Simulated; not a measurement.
# NaCl, pressure series

Consider NaCl in the rock salt structure (space group Fm-3m, No. 225).

```
NaCl
1.0
    0.00000     2.80073     2.80073
    2.80073     0.00000     2.80073
    2.80073     2.80073     0.00000
Na Cl
1 1
Direct
  0.00000   0.00000   0.00000
  0.50000   0.50000   0.50000
```

Cell and atoms are relaxed at each pressure.

Method: DFT with PBEsol, PAW potentials and a 420 eV plane-wave cutoff, no spin-orbit coupling.

```csv
variant,shortest interatomic distance,band gap,electron mass
base,2.801 Å,5.01 eV,0.39 mₑ (at Γ)
pressure −2 GPa,2.893 Å,4.67 eV,[?]
pressure −1 GPa,2.841 Å,[?],0.39 mₑ (at Γ)
pressure 0.3 GPa,2.790 Å,5.05 eV,0.39 mₑ (at Γ)
pressure 0.7 GPa,2.777 Å,[?],0.39 mₑ (at Γ)
pressure 1.5 GPa,2.753 Å,5.21 eV,0.38 mₑ (at Γ)
pressure 3 GPa,2.715 Å,5.39 eV,0.38 mₑ (at Γ)
pressure 5 GPa,2.674 Å,5.60 eV,0.37 mₑ (at Γ)
pressure 7.5 GPa,2.632 Å,5.83 eV,0.37 mₑ (at Γ)
pressure 10 GPa,2.597 Å,[?],0.37 mₑ (at Γ)
```

Question: What belongs in the blanks?

Answer: 
- pressure −2 GPa, electron mass: 0.40 mₑ (at Γ)
- pressure −1 GPa, band gap: 4.86 eV
- pressure 0.7 GPa, band gap: 5.11 eV
- pressure 10 GPa, band gap: 6.03 eV

Load acts through the strain it causes; cell and atoms are relaxed under it. Effective masses come from finite differences of ±0.01 Å⁻¹. No phonon test of stability was made. No other phases were tried under pressure.
